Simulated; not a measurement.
Worked calculations on one periodic cell of amorphous Si30N41La: Si30N41La, 72 atoms, volume 847.8 Å³, made by a melt-quench on the CHGNet potential and relaxed with DFT. N atoms were pushed apart under 1.9 Å during the dynamics, to hinder bonds among them. It is a model cell: composition and starting density were chosen by hand, and all elements were melted together. Cycles of charging were run to anneal it. These are PBE, scalar-relativistic without spin-orbit coupling (plane waves to 420 eV, PAW) values and carry that method's errors. Sampling: a 2×2×2 Γ-centred mesh; Fermi-Dirac width 0.02 eV; no spin polarisation. Its volume was relaxed, its shape was free, and it stands at a mean pressure of -0.5 GPa with stress components up to 3.6 GPa; the relaxation ran on the zone centre alone. Its density went from a set 3.14 to 3.05 g/cm³. The cell is small and was quenched far faster than a real film, so it is one sample of the glass.

**Question.** Count formal charges (Si +4, N -3, La +3). What does the count lead one to expect at the Fermi level, and what does the calculation give?

**Answer.** 30 × (+4) + 41 × (-3) + 1 × (+3) = 0. The charges balance, so the anion-derived valence states can be full and a gap can open. On this mesh the highest filled and lowest empty level lie 2.70 eV apart, the PBE gap of this cell.

Four energies for an added electron at PBE on the zone centre alone (charged cells in a uniform background, spin-polarised): neutral at the neutral geometry -41127.088 eV; charged at the neutral geometry -41117.143 eV; charged and relaxed -41117.587 eV; neutral at the charged geometry -41126.106 eV.

**Question.** Find the two relaxation energies and their sum, the reorganisation energy.

**Answer.** On charging: -41117.143 − (-41117.587) = 0.444 eV. On discharging: -41126.106 − (-41127.088) = 0.982 eV. The sum is 1.426 eV. The carrier's level spreads over 7 of the 72 atoms' worth, so it counts as partly localised, most on one Si atom with neighbours N 1.71 Å, N 1.75 Å, N 1.76 Å, N 1.76 Å (neutral geometry). The values are uncorrected: the image energy of a point charge in this cell, 2.84 × 14.40 / (2 × 9.5) = 2.2 eV before screening, is screened by electrons alone at the fixed geometry and by ions too after relaxing, and the carrier can be spread before it relaxes, so each term can be off by up to that value times 1/ε∞, some tenths of an eV. PBE's self-interaction favours spread-out carriers, so a hybrid can localise more.

Four energies for a hole at PBE on the zone centre alone (charged cells in a uniform background, spin-polarised): neutral at the neutral geometry -41127.088 eV; charged at the neutral geometry -41134.269 eV; charged and relaxed -41134.354 eV; neutral at the charged geometry -41126.993 eV.

**Question.** Find the two relaxation energies and their sum, the reorganisation energy.

**Answer.** On charging: -41134.269 − (-41134.354) = 0.085 eV. On discharging: -41126.993 − (-41127.088) = 0.095 eV. The sum is 0.180 eV. The carrier's level spreads over 15 of the 72 atoms' worth, more than a fifth of the atoms or a third of the atoms of its main element (six at least), and the sum is small, so it counts as a band carrier, whose relaxation energy shrinks as the cell grows. PBE's self-interaction favours spread-out carriers, so a hybrid can localise more.
